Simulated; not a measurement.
Si on monolayer 1H WS2, one in a 3x3 cell, energies for each (79.2 Å²). Energies are against bulk silicon (per atom), not a free atom, so a positive value doesn't mean that a free Si atom would be repelled; they are without zero-point or thermal terms; each row is named by its start.

Host crystal: monolayer 1H WS2, with a band gap (PBE, scalar-relativistic without spin-orbit coupling).

These are PBE (plane waves to 420 eV, PAW) values and carry that method's errors.

Slab: 28 atoms; k 2x2x1, smearing 0.01 eV, dipole-corrected; 1 atoms held, the rest relaxed; each run with such symmetry as its start has; spin-polarised, no spin-orbit, no U, no dispersion correction.

A negative adsorption energy means that the adsorbate is more stable on the surface than in its reference. Starts that drift may end in the same place. Heights count from the host atoms within 0.3 Å of the top one.

```csv
starting site,E_ads (eV),height (Å),nearest host atom (Å),bonded to,change of the vacuum step (eV),lateral drift (Å),moment (μB)
top S,3.42,2.22,S 2.22,S,0.03,0.0,2.0
over W at depth 1.6 Å,3.58,1.72,S 2.29,2 S,-0.16,0.9,0.0
hollow S-S-S,3.42,2.22,S 2.22,S,0.03,1.8,2.0
bridge S-S (span 3.2 Å),3.58,1.72,S 2.29,2 S,-0.16,0.0,0.0
```
